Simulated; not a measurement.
Consider Os in the hcp (Mg type) structure (space group P6_3/mmc, No. 194; a = 2.7290 Å, c = 4.3091 Å; relaxed with 0.1 eV smearing). Axes: x lies along a and z along c of the hexagonal cell.

All numbers come from DFT with PBEsol, PAW potentials and a 420 eV plane-wave cutoff, scalar-relativistic without spin-orbit coupling.

It is then changed as follows: an isotropic linear strain of +3.00 %, atoms relaxed at fixed cell.

Task: Predict the stress tensor and what it implies for the stiffness.

Result: Stress of the strained cell less that of the base (GPa, compression positive):
```
  -30.2     0.0     0.0
    0.0   -30.2     0.0
    0.0     0.0   -32.4
```

Then B = −ΔP/(ΔV/V₀) with ΔV/V₀ = 0.0927 gives secant stiffness values (nonlinear terms included at this strain): B (at held cell shape, above the free-shape value) ≈ 334 GPa.

As a check, the harmonic strain energy −½ V₀ Δσ:ε is 120 meV/atom; the computed energy rise is 136 meV/atom.

Whether these cells are dynamically stable was not tested. All final runs are without spin polarisation.
